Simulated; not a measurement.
The parent structure is CdGeAs$_{2}$ in the chalcopyrite structure (space group I-42d, No. 122; a = 5.874 Å, c = 11.226 Å). Axes: x, y, z lie along a, b, c of the conventional cell.

Structures relaxed with LDA/PAW, spin-orbit coupling left out.

Base:

Simulated powder pattern, Co Kα, λ = 1.79026 Å (kinematic, ideal powder, no thermal factors, no anomalous dispersion; the 8 strongest lines at most, above 2 %, up to 2θ = 90°):

```
2θ (°)  I/Imax (%)    hkl
------  ----------  -----
31.10          100  (112)
51.07           24  (220)
52.36           46  (204)
61.01           29  (312)
63.30           13  (116)
75.12          7.6  (400)
83.51          5.9  (332)
85.54           12  (316)
```

Perturbation: uniaxial strain ε_xx = +1.50 %, all other strain components held at zero; the atoms relax in the strained cell.

After the change:

Simulated powder pattern, Co Kα, λ = 1.79026 Å (kinematic, ideal powder, no thermal factors, no anomalous dispersion; the 8 strongest lines at most, above 2 %, up to 2θ = 90°):

| 2θ (°) | d (Å) | I/Imax (%) | hkl |
|---|---|---|---|
| 30.95 | 3.355 | 100 | (112) |
| 50.67 | 2.092 | 25 | (220) |
| 51.96 | 2.043 | 23 | (204) |
| 52.36 | 2.029 | 23 | (024) |
| 60.21 | 1.785 | 15 | (312) |
| 60.92 | 1.766 | 14 | (132) |
| 63.21 | 1.708 | 13 | (116) |
| 82.80 | 1.354 | 5.9 | (332) |

The indices refer to the base's conventional cell; one index is shown for lines that coincide. The space group is now I2_12_12_1 (No. 24).

No phonon test of stability was made.
